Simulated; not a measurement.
A set of related cells and their density of states at the Fermi level.

Cell A: TaN (P-6m2), 2 atoms in the cell; this is a cell whose start was taken from, or built on, an entry of a structure database, and that this text hasn't matched to a measured one, k-point mesh 12×18×18 on the run's own vectors.
```
CELL_PARAMETERS angstrom
      0.00000     0.00000     2.89785
      2.95014     0.00000     0.00000
     -1.47507     2.55490     0.00000
ATOMIC_POSITIONS crystal
  N  0.00000 0.00000 0.00000
  Ta 0.50000 0.33333 0.66667
```

Cell B: TaN (rock salt, Fm-3m), 2 atoms in the cell, k-point mesh 14×14×14 on the run's own vectors.
```yaml
crystal:
  lattice:
    - [0.00000, 2.20862, 2.20862]
    - [2.20862, 0.00000, 2.20862]
    - [2.20862, 2.20862, 0.00000]
  atoms:
    - { symbol: Ta, position: [0.50000, 0.50000, 0.50000] }
    - { symbol: N, position: [0.00000, 0.00000, 0.00000] }
```

Plane-wave PAW calculations with the program, its default PAW set, cutoff 500 eV. The structures are at rest with PBE; other levels are single points on them. Neutral cells; Fermi-Dirac smearing of at most 0.05 eV in the solids, energies taken to zero width. The lattices are those relaxed with PBE, so at other levels the solids can be strained. Spin-orbit coupling is left out. A dispersion term ran beside these levels; it doesn't touch the electrons. Both spins, broadened by a Gaussian of 0.2 eV on the run's mesh.

Q: What does r2SCAN give for the density of states at the Fermi level of each cell (states/eV per atom)?

A: 
```
cell  r2SCAN
----  ------
A       0.03
B       0.42
```

With r2SCAN the value of B exceeds that of A by 0.39 states/eV per atom.
